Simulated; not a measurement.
Al vacancy in fcc Al. All values below come from PBE, PAW (plane waves to 420 eV).

Input:

Input:
```yaml
crystal:
  lattice:
    - [12.12421179, 0.0, 0.0]
    - [0.0, 12.12421179, 0.0]
    - [0.0, 0.0, 12.12421179]
  atoms:
    - { symbol: Al, position: [0.0, 0.1666666667, 0.1666666667] }
    - { symbol: Al, position: [0.1666666667, 0.0, 0.1666666667] }
    - { symbol: Al, position: [0.1666666667, 0.1666666667, 0.0] }
    - { symbol: Al, position: [0.0, 0.0, 0.3333333333] }
    - { symbol: Al, position: [0.0, 0.1666666667, 0.5] }
    - { symbol: Al, position: [0.1666666667, 0.0, 0.5] }
    - { symbol: Al, position: [0.1666666667, 0.1666666667, 0.3333333333] }
    - { symbol: Al, position: [0.0, 0.0, 0.6666666667] }
    - { symbol: Al, position: [0.0, 0.1666666667, 0.8333333333] }
    - { symbol: Al, position: [0.1666666667, 0.0, 0.8333333333] }
    - { symbol: Al, position: [0.1666666667, 0.1666666667, 0.6666666667] }
    - { symbol: Al, position: [0.0, 0.3333333333, 0.0] }
    - { symbol: Al, position: [0.0, 0.5, 0.1666666667] }
    - { symbol: Al, position: [0.1666666667, 0.3333333333, 0.1666666667] }
    - { symbol: Al, position: [0.1666666667, 0.5, 0.0] }
    - { symbol: Al, position: [0.0, 0.3333333333, 0.3333333333] }
    - { symbol: Al, position: [0.0, 0.5, 0.5] }
    - { symbol: Al, position: [0.1666666667, 0.3333333333, 0.5] }
    - { symbol: Al, position: [0.1666666667, 0.5, 0.3333333333] }
    - { symbol: Al, position: [0.0, 0.3333333333, 0.6666666667] }
    - { symbol: Al, position: [0.0, 0.5, 0.8333333333] }
    - { symbol: Al, position: [0.1666666667, 0.3333333333, 0.8333333333] }
    - { symbol: Al, position: [0.1666666667, 0.5, 0.6666666667] }
    - { symbol: Al, position: [0.0, 0.6666666667, 0.0] }
    - { symbol: Al, position: [0.0, 0.8333333333, 0.1666666667] }
    - { symbol: Al, position: [0.1666666667, 0.6666666667, 0.1666666667] }
    - { symbol: Al, position: [0.1666666667, 0.8333333333, 0.0] }
    - { symbol: Al, position: [0.0, 0.6666666667, 0.3333333333] }
    - { symbol: Al, position: [0.0, 0.8333333333, 0.5] }
    - { symbol: Al, position: [0.1666666667, 0.6666666667, 0.5] }
    - { symbol: Al, position: [0.1666666667, 0.8333333333, 0.3333333333] }
    - { symbol: Al, position: [0.0, 0.6666666667, 0.6666666667] }
    - { symbol: Al, position: [0.0, 0.8333333333, 0.8333333333] }
    - { symbol: Al, position: [0.1666666667, 0.6666666667, 0.8333333333] }
    - { symbol: Al, position: [0.1666666667, 0.8333333333, 0.6666666667] }
    - { symbol: Al, position: [0.3333333333, 0.0, 0.0] }
    - { symbol: Al, position: [0.3333333333, 0.1666666667, 0.1666666667] }
    - { symbol: Al, position: [0.5, 0.0, 0.1666666667] }
    - { symbol: Al, position: [0.5, 0.1666666667, 0.0] }
    - { symbol: Al, position: [0.3333333333, 0.0, 0.3333333333] }
    - { symbol: Al, position: [0.3333333333, 0.1666666667, 0.5] }
    - { symbol: Al, position: [0.5, 0.0, 0.5] }
    - { symbol: Al, position: [0.5, 0.1666666667, 0.3333333333] }
    - { symbol: Al, position: [0.3333333333, 0.0, 0.6666666667] }
    - { symbol: Al, position: [0.3333333333, 0.1666666667, 0.8333333333] }
    - { symbol: Al, position: [0.5, 0.0, 0.8333333333] }
    - { symbol: Al, position: [0.5, 0.1666666667, 0.6666666667] }
    - { symbol: Al, position: [0.3333333333, 0.3333333333, 0.0] }
    - { symbol: Al, position: [0.3333333333, 0.5, 0.1666666667] }
    - { symbol: Al, position: [0.5, 0.3333333333, 0.1666666667] }
    - { symbol: Al, position: [0.5, 0.5, 0.0] }
    - { symbol: Al, position: [0.3333333333, 0.3333333333, 0.3333333333] }
    - { symbol: Al, position: [0.3333333333, 0.5, 0.5] }
    - { symbol: Al, position: [0.5, 0.3333333333, 0.5] }
    - { symbol: Al, position: [0.5, 0.5, 0.3333333333] }
    - { symbol: Al, position: [0.3333333333, 0.3333333333, 0.6666666667] }
    - { symbol: Al, position: [0.3333333333, 0.5, 0.8333333333] }
    - { symbol: Al, position: [0.5, 0.3333333333, 0.8333333333] }
    - { symbol: Al, position: [0.5, 0.5, 0.6666666667] }
    - { symbol: Al, position: [0.3333333333, 0.6666666667, 0.0] }
    - { symbol: Al, position: [0.3333333333, 0.8333333333, 0.1666666667] }
    - { symbol: Al, position: [0.5, 0.6666666667, 0.1666666667] }
    - { symbol: Al, position: [0.5, 0.8333333333, 0.0] }
    - { symbol: Al, position: [0.3333333333, 0.6666666667, 0.3333333333] }
    - { symbol: Al, position: [0.3333333333, 0.8333333333, 0.5] }
    - { symbol: Al, position: [0.5, 0.6666666667, 0.5] }
    - { symbol: Al, position: [0.5, 0.8333333333, 0.3333333333] }
    - { symbol: Al, position: [0.3333333333, 0.6666666667, 0.6666666667] }
    - { symbol: Al, position: [0.3333333333, 0.8333333333, 0.8333333333] }
    - { symbol: Al, position: [0.5, 0.6666666667, 0.8333333333] }
    - { symbol: Al, position: [0.5, 0.8333333333, 0.6666666667] }
    - { symbol: Al, position: [0.6666666667, 0.0, 0.0] }
    - { symbol: Al, position: [0.6666666667, 0.1666666667, 0.1666666667] }
    - { symbol: Al, position: [0.8333333333, 0.0, 0.1666666667] }
    - { symbol: Al, position: [0.8333333333, 0.1666666667, 0.0] }
    - { symbol: Al, position: [0.6666666667, 0.0, 0.3333333333] }
    - { symbol: Al, position: [0.6666666667, 0.1666666667, 0.5] }
    - { symbol: Al, position: [0.8333333333, 0.0, 0.5] }
    - { symbol: Al, position: [0.8333333333, 0.1666666667, 0.3333333333] }
    - { symbol: Al, position: [0.6666666667, 0.0, 0.6666666667] }
    - { symbol: Al, position: [0.6666666667, 0.1666666667, 0.8333333333] }
    - { symbol: Al, position: [0.8333333333, 0.0, 0.8333333333] }
    - { symbol: Al, position: [0.8333333333, 0.1666666667, 0.6666666667] }
    - { symbol: Al, position: [0.6666666667, 0.3333333333, 0.0] }
    - { symbol: Al, position: [0.6666666667, 0.5, 0.1666666667] }
    - { symbol: Al, position: [0.8333333333, 0.3333333333, 0.1666666667] }
    - { symbol: Al, position: [0.8333333333, 0.5, 0.0] }
    - { symbol: Al, position: [0.6666666667, 0.3333333333, 0.3333333333] }
    - { symbol: Al, position: [0.6666666667, 0.5, 0.5] }
    - { symbol: Al, position: [0.8333333333, 0.3333333333, 0.5] }
    - { symbol: Al, position: [0.8333333333, 0.5, 0.3333333333] }
    - { symbol: Al, position: [0.6666666667, 0.3333333333, 0.6666666667] }
    - { symbol: Al, position: [0.6666666667, 0.5, 0.8333333333] }
    - { symbol: Al, position: [0.8333333333, 0.3333333333, 0.8333333333] }
    - { symbol: Al, position: [0.8333333333, 0.5, 0.6666666667] }
    - { symbol: Al, position: [0.6666666667, 0.6666666667, 0.0] }
    - { symbol: Al, position: [0.6666666667, 0.8333333333, 0.1666666667] }
    - { symbol: Al, position: [0.8333333333, 0.6666666667, 0.1666666667] }
    - { symbol: Al, position: [0.8333333333, 0.8333333333, 0.0] }
    - { symbol: Al, position: [0.6666666667, 0.6666666667, 0.3333333333] }
    - { symbol: Al, position: [0.6666666667, 0.8333333333, 0.5] }
    - { symbol: Al, position: [0.8333333333, 0.6666666667, 0.5] }
    - { symbol: Al, position: [0.8333333333, 0.8333333333, 0.3333333333] }
    - { symbol: Al, position: [0.6666666667, 0.6666666667, 0.6666666667] }
    - { symbol: Al, position: [0.6666666667, 0.8333333333, 0.8333333333] }
    - { symbol: Al, position: [0.8333333333, 0.6666666667, 0.8333333333] }
    - { symbol: Al, position: [0.8333333333, 0.8333333333, 0.6666666667] }
  host:
    repeats: [3, 3, 3]
    atoms:
      - { symbol: Al, position: [0.0, 0.0, 0.0] }
      - { symbol: Al, position: [0.0, 0.5, 0.5] }
      - { symbol: Al, position: [0.5, 0.0, 0.5] }
      - { symbol: Al, position: [0.5, 0.5, 0.0] }
basis:
  ecutwfc: 420
  ecutrho_ratio: 4
  xc_grid: 2
kpoints:
  mp_grid: { grid: [4, 4, 4], shift: [0.5, 0.5, 0.5] }
hamiltonian:
  xc: pbe
  dispersion: none
  pseudopotentials: { paw: { folder: ./paw }, kind: paw }
scf:
  n_extra_bands: 42
  occupations: { method: fermi_dirac, width: 0.05 }
relax:
  f_tol: 0.02
  max_steps: 90
checkpoint:
  write: qp0m0.run
  write_every: 1000
output:
  forces: true
```

Log, shortened and rounded:

```
Relaxation: its limit of steps is 90 (relax.max_steps)
WARN dft: RAYON_NUM_THREADS=8 ignored (pool sized by the plan → 8); use --threads N
Pseudopotentials: kind: paw
Pseudopotential: Al, paw, valence charge 3
Functional definition: PBE
Crystal: 107 atoms, lattice volume = 1782.217 Å³
Basis set: ecut = 420 eV, 34889 PW (Γ), exchange–correlation on 180×180×180 points (8 copies of the dense FFT grid, shifted against one another)
Bands: 203, of which v1, the nominal top of the filled ones, is band 161 counted from 1 (160 counted from 0)
Symmetry: 48 space group operations
Space group: Pm-3m (ITA 221), of the structure as read, at distance tolerance 1.2e-4 Å
k-points: 4 of 64
Initial density: superposition of atomic densities (chi_scale 0.1, normalization cell)
Initial wavefunctions: pseudopotential atomic-orbital guess
Eigensolver: davidson
Functional: x = pbe(κ = 0.804, μ = 0.219515), c = pbe(β = 0.066725)
SCF iter   1: F=—  HF=-57516.034483 eV  |F-HF|=—  |Δ(HF+E_count)|=         —  Δρ=2.27e-2  dr2=1.11e1  ethr=3.10e-3  ⟨swp⟩=8.2  Hψ=4125  notcnv=0
all-band conjugate gradients solve this SCF's bands
preconditioner: auto → Kerker (q_TF=auto, 2.050 Å⁻¹)
SCF iter   2: F=—  HF=-57514.422601 eV  |F-HF|=—  |Δ(HF+E_count)|=    1.61e0  Δρ=1.50e-2  dr2=4.83e0  ethr=3.10e-3  ⟨swp⟩=1.0  Hψ=936  notcnv=0
SCF iter   3: F=—  HF=-57512.246695 eV  |F-HF|=—  |Δ(HF+E_count)|=    2.18e0  Δρ=6.80e-4  dr2=1.07e-2  ethr=1.50e-3  ⟨swp⟩=2.0  Hψ=909  notcnv=0  defer=2
SCF iter   4: F=—  HF=-57512.244718 eV  |F-HF|=—  |Δ(HF+E_count)|=   1.98e-3  Δρ=2.83e-4  dr2=4.41e-3  ethr=3.35e-6  ⟨swp⟩=3.2  Hψ=2011  notcnv=0  defer=5
SCF iter   5: F=—  HF=-57512.243513 eV  |F-HF|=—  |Δ(HF+E_count)|=   1.21e-3  Δρ=1.04e-4  dr2=4.99e-4  ethr=1.37e-6  ⟨swp⟩=2.0  Hψ=920  notcnv=0  defer=5
SCF iter   6: F=—  HF=-57512.243656 eV  |F-HF|=—  |Δ(HF+E_count)|=   1.43e-4  Δρ=4.07e-5  dr2=2.49e-4  ethr=1.55e-7  ⟨swp⟩=2.2  Hψ=1170  notcnv=0  defer=5
SCF iter   7: F=—  HF=-57512.243660 eV  |F-HF|=—  |Δ(HF+E_count)|=   4.21e-6  Δρ=8.78e-6  dr2=1.34e-5  ethr=7.76e-8  ⟨swp⟩=2.0  Hψ=1155  notcnv=0  defer=5
SCF iter   8: F=-57512.243660 eV  HF=-57512.243660 eV  |F-HF|=6.28e-8  |Δ(HF+E_count)|=   8.60e-8  Δρ=1.47e-6  dr2=1.02e-7  ethr=3.12e-9  ⟨swp⟩=4.5  Hψ=2436  notcnv=0
SCF 1 converged in 8 iterations: F = -57512.243660 eV  dr2 = 1.02e-7
relax step   1: F+E_penalty+E_count = -57512.24365961 eV  Δ(F+E_penalty+E_count) = +0.000e0 eV  max|allowed force component| = 1.670e-1 eV/Å  Δτ_max = 0.0000 Å  (8 SCF iters, dr2 threshold 1.00e-5 eV, accepted)
[...]
  atom  41  Al    -0.00048810    -0.00140985     0.00000000
  atom  42  Al    -0.00000000    -0.00000000     0.00000000
  atom  43  Al    -0.00000000    -0.00140985    -0.00048810
  atom  44  Al    -0.00237156     0.00000000     0.00237156
  atom  45  Al     0.00019685     0.00006174    -0.00006174
  atom  46  Al    -0.00000000    -0.00000000    -0.00051710
  atom  47  Al    -0.00000000    -0.00140985     0.00048810
  atom  48  Al    -0.00237156    -0.00237156     0.00000000
  atom  49  Al    -0.00048810     0.00000000    -0.00140985
  atom  50  Al    -0.00000000    -0.00048810    -0.00140985
  atom  51  Al    -0.00000000    -0.00000000     0.00000000
  atom  52  Al    -0.00065361    -0.00065361    -0.00065361
  atom  53  Al    -0.00037780     0.00000000     0.00000000
  atom  54  Al    -0.00000000    -0.00037780     0.00000000
  atom  55  Al     0.00000000     0.00000000    -0.00037780
  atom  56  Al    -0.00065361    -0.00065361     0.00065361
  atom  57  Al    -0.00048810     0.00000000     0.00140985
  atom  58  Al    -0.00000000    -0.00048810     0.00140985
  atom  59  Al     0.00000000     0.00000000     0.00037780
  atom  60  Al    -0.00237156     0.00237156     0.00000000
  atom  61  Al     0.00019685    -0.00006174     0.00006174
  atom  62  Al     0.00000000     0.00048810    -0.00140985
  atom  63  Al    -0.00000000    -0.00051710     0.00000000
  atom  64  Al    -0.00065361     0.00065361    -0.00065361
  atom  65  Al    -0.00048810     0.00140985    -0.00000000
  atom  66  Al     0.00000000     0.00037780     0.00000000
  atom  67  Al     0.00000000     0.00140985    -0.00048810
  atom  68  Al    -0.00065361     0.00065361     0.00065361
  atom  69  Al     0.00019685    -0.00006174    -0.00006174
  atom  70  Al     0.00000000     0.00048810     0.00140985
  atom  71  Al     0.00000000     0.00140985     0.00048810
  atom  72  Al    -0.00343754     0.00000000    -0.00000000
  atom  73  Al    -0.00019685     0.00006174     0.00006174
  atom  74  Al    -0.00151827     0.00000000     0.00151827
  atom  75  Al    -0.00151827     0.00151827    -0.00000000
  atom  76  Al     0.00237156    -0.00000000    -0.00237156
  atom  77  Al     0.00048810    -0.00140985    -0.00000000
  atom  78  Al    -0.00051710    -0.00000000     0.00000000
  atom  79  Al    -0.00006174     0.00006174     0.00019685
  atom  80  Al     0.00237156    -0.00000000     0.00237156
  atom  81  Al    -0.00019685     0.00006174    -0.00006174
  atom  82  Al    -0.00151827     0.00000000    -0.00151827
  atom  83  Al    -0.00006174     0.00006174    -0.00019685
  atom  84  Al     0.00237156    -0.00237156    -0.00000000
  atom  85  Al     0.00048810    -0.00000000    -0.00140985
  atom  86  Al    -0.00006174     0.00019685     0.00006174
  atom  87  Al    -0.00051710     0.00000000     0.00000000
  atom  88  Al     0.00065361    -0.00065361    -0.00065361
  atom  89  Al     0.00037780     0.00000000     0.00000000
  atom  90  Al     0.00140985    -0.00048810     0.00000000
  atom  91  Al     0.00140985    -0.00000000    -0.00048810
  atom  92  Al     0.00065361    -0.00065361     0.00065361
  atom  93  Al     0.00048810    -0.00000000     0.00140985
  atom  94  Al    -0.00006174     0.00019685    -0.00006174
  atom  95  Al     0.00140985    -0.00000000     0.00048810
  atom  96  Al     0.00237156     0.00237156     0.00000000
  atom  97  Al    -0.00019685    -0.00006174     0.00006174
  atom  98  Al    -0.00006174    -0.00019685     0.00006174
  atom  99  Al    -0.00151827    -0.00151827    -0.00000000
  atom 100  Al     0.00065361     0.00065361    -0.00065361
  atom 101  Al     0.00048810     0.00140985    -0.00000000
  atom 102  Al     0.00140985     0.00048810    -0.00000000
  atom 103  Al    -0.00006174    -0.00006174     0.00019685
  atom 104  Al     0.00065361     0.00065361     0.00065361
  atom 105  Al    -0.00019685    -0.00006174    -0.00006174
  atom 106  Al    -0.00006174    -0.00019685    -0.00006174
  atom 107  Al    -0.00006174    -0.00006174    -0.00019685
  max |Σ_I F_I| component: 1.33e-17 eV/Å
--- Band table ---
  band table: none
--- Relaxed structure (3 steps of the walk, 3 accepted, 0 SCFs on fresh bases) ---
  F+E_penalty+E_count = -57512.32779387 eV   max|allowed force component| = 3.438e-3 eV/Å
  atoms:
    - { symbol: Al, position: [-4.6133e-20, 0.163475, 0.163475] }
    - { symbol: Al, position: [0.163475, 3.3764e-20, 0.163475] }
    - { symbol: Al, position: [0.163475, 0.163475, 1.40405e-20] }
    - { symbol: Al, position: [-4.6133e-20, 3.3764e-20, 0.332644] }
    - { symbol: Al, position: [-4.6133e-20, 0.166519, 0.500000] }
    - { symbol: Al, position: [0.166519, 3.3764e-20, 0.500000] }
    - { symbol: Al, position: [0.166374, 0.166374, 0.332835] }
    - { symbol: Al, position: [-4.6133e-20, 3.3764e-20, 0.667356] }
    - { symbol: Al, position: [-4.6133e-20, 0.163475, 0.836525] }
    - { symbol: Al, position: [0.163475, 3.3764e-20, 0.836525] }
    - { symbol: Al, position: [0.166374, 0.166374, 0.667165] }
    - { symbol: Al, position: [-4.6133e-20, 0.332644, 1.40405e-20] }
    - { symbol: Al, position: [-4.6133e-20, 0.500000, 0.166519] }
    - { symbol: Al, position: [0.166374, 0.332835, 0.166374] }
    - { symbol: Al, position: [0.166519, 0.500000, 1.40405e-20] }
    - { symbol: Al, position: [-4.6133e-20, 0.332156, 0.332156] }
    - { symbol: Al, position: [-4.6133e-20, 0.500000, 0.500000] }
    - { symbol: Al, position: [0.166337, 0.333141, 0.500000] }
    - { symbol: Al, position: [0.166337, 0.500000, 0.333141] }
    - { symbol: Al, position: [-4.6133e-20, 0.332156, 0.667844] }
    - { symbol: Al, position: [-4.6133e-20, 0.500000, 0.833481] }
    - { symbol: Al, position: [0.166374, 0.332835, 0.833626] }
    - { symbol: Al, position: [0.166337, 0.500000, 0.666859] }
    - { symbol: Al, position: [-4.6133e-20, 0.667356, 1.40405e-20] }
    - { symbol: Al, position: [-4.6133e-20, 0.836525, 0.163475] }
    - { symbol: Al, position: [0.166374, 0.667165, 0.166374] }
    - { symbol: Al, position: [0.163475, 0.836525, 1.40405e-20] }
    - { symbol: Al, position: [-4.6133e-20, 0.667844, 0.332156] }
    - { symbol: Al, position: [-4.6133e-20, 0.833481, 0.500000] }
    - { symbol: Al, position: [0.166337, 0.666859, 0.500000] }
    - { symbol: Al, position: [0.166374, 0.833626, 0.332835] }
    - { symbol: Al, position: [-4.6133e-20, 0.667844, 0.667844] }
    - { symbol: Al, position: [-4.6133e-20, 0.836525, 0.836525] }
    - { symbol: Al, position: [0.166374, 0.667165, 0.833626] }
    - { symbol: Al, position: [0.166374, 0.833626, 0.667165] }
    - { symbol: Al, position: [0.332644, 3.3764e-20, 1.40405e-20] }
    - { symbol: Al, position: [0.332835, 0.166374, 0.166374] }
    - { symbol: Al, position: [0.500000, 3.3764e-20, 0.166519] }
    - { symbol: Al, position: [0.500000, 0.166519, 1.40405e-20] }
    - { symbol: Al, position: [0.332156, 3.3764e-20, 0.332156] }
    - { symbol: Al, position: [0.333141, 0.166337, 0.500000] }
    - { symbol: Al, position: [0.500000, 3.3764e-20, 0.500000] }
    - { symbol: Al, position: [0.500000, 0.166337, 0.333141] }
    - { symbol: Al, position: [0.332156, 3.3764e-20, 0.667844] }
    - { symbol: Al, position: [0.332835, 0.166374, 0.833626] }
    - { symbol: Al, position: [0.500000, 3.3764e-20, 0.833481] }
    - { symbol: Al, position: [0.500000, 0.166337, 0.666859] }
    - { symbol: Al, position: [0.332156, 0.332156, 1.40405e-20] }
    - { symbol: Al, position: [0.333141, 0.500000, 0.166337] }
    - { symbol: Al, position: [0.500000, 0.333141, 0.166337] }
    - { symbol: Al, position: [0.500000, 0.500000, 1.40405e-20] }
    - { symbol: Al, position: [0.333343, 0.333343, 0.333343] }
    - { symbol: Al, position: [0.333072, 0.500000, 0.500000] }
    - { symbol: Al, position: [0.500000, 0.333072, 0.500000] }
    - { symbol: Al, position: [0.500000, 0.500000, 0.333072] }
    - { symbol: Al, position: [0.333343, 0.333343, 0.666657] }
    - { symbol: Al, position: [0.333141, 0.500000, 0.833663] }
    - { symbol: Al, position: [0.500000, 0.333141, 0.833663] }
    - { symbol: Al, position: [0.500000, 0.500000, 0.666928] }
    - { symbol: Al, position: [0.332156, 0.667844, 1.40405e-20] }
    - { symbol: Al, position: [0.332835, 0.833626, 0.166374] }
    - { symbol: Al, position: [0.500000, 0.666859, 0.166337] }
    - { symbol: Al, position: [0.500000, 0.833481, 1.40405e-20] }
    - { symbol: Al, position: [0.333343, 0.666657, 0.333343] }
    - { symbol: Al, position: [0.333141, 0.833663, 0.500000] }
    - { symbol: Al, position: [0.500000, 0.666928, 0.500000] }
    - { symbol: Al, position: [0.500000, 0.833663, 0.333141] }
    - { symbol: Al, position: [0.333343, 0.666657, 0.666657] }
    - { symbol: Al, position: [0.332835, 0.833626, 0.833626] }
    - { symbol: Al, position: [0.500000, 0.666859, 0.833663] }
    - { symbol: Al, position: [0.500000, 0.833663, 0.666859] }
    - { symbol: Al, position: [0.667356, 3.3764e-20, 1.40405e-20] }
    - { symbol: Al, position: [0.667165, 0.166374, 0.166374] }
    - { symbol: Al, position: [0.836525, 3.3764e-20, 0.163475] }
    - { symbol: Al, position: [0.836525, 0.163475, 1.40405e-20] }
    - { symbol: Al, position: [0.667844, 3.3764e-20, 0.332156] }
    - { symbol: Al, position: [0.666859, 0.166337, 0.500000] }
    - { symbol: Al, position: [0.833481, 3.3764e-20, 0.500000] }
    - { symbol: Al, position: [0.833626, 0.166374, 0.332835] }
    - { symbol: Al, position: [0.667844, 3.3764e-20, 0.667844] }
    - { symbol: Al, position: [0.667165, 0.166374, 0.833626] }
    - { symbol: Al, position: [0.836525, 3.3764e-20, 0.836525] }
    - { symbol: Al, position: [0.833626, 0.166374, 0.667165] }
    - { symbol: Al, position: [0.667844, 0.332156, 1.40405e-20] }
    - { symbol: Al, position: [0.666859, 0.500000, 0.166337] }
    - { symbol: Al, position: [0.833626, 0.332835, 0.166374] }
    - { symbol: Al, position: [0.833481, 0.500000, 1.40405e-20] }
    - { symbol: Al, position: [0.666657, 0.333343, 0.333343] }
    - { symbol: Al, position: [0.666928, 0.500000, 0.500000] }
    - { symbol: Al, position: [0.833663, 0.333141, 0.500000] }
    - { symbol: Al, position: [0.833663, 0.500000, 0.333141] }
    - { symbol: Al, position: [0.666657, 0.333343, 0.666657] }
    - { symbol: Al, position: [0.666859, 0.500000, 0.833663] }
    - { symbol: Al, position: [0.833626, 0.332835, 0.833626] }
    - { symbol: Al, position: [0.833663, 0.500000, 0.666859] }
    - { symbol: Al, position: [0.667844, 0.667844, 1.40405e-20] }
    - { symbol: Al, position: [0.667165, 0.833626, 0.166374] }
    - { symbol: Al, position: [0.833626, 0.667165, 0.166374] }
    - { symbol: Al, position: [0.836525, 0.836525, 1.40405e-20] }
    - { symbol: Al, position: [0.666657, 0.666657, 0.333343] }
    - { symbol: Al, position: [0.666859, 0.833663, 0.500000] }
    - { symbol: Al, position: [0.833663, 0.666859, 0.500000] }
    - { symbol: Al, position: [0.833626, 0.833626, 0.332835] }
    - { symbol: Al, position: [0.666657, 0.666657, 0.666657] }
    - { symbol: Al, position: [0.667165, 0.833626, 0.833626] }
    - { symbol: Al, position: [0.833626, 0.667165, 0.833626] }
    - { symbol: Al, position: [0.833626, 0.833626, 0.667165] }
```
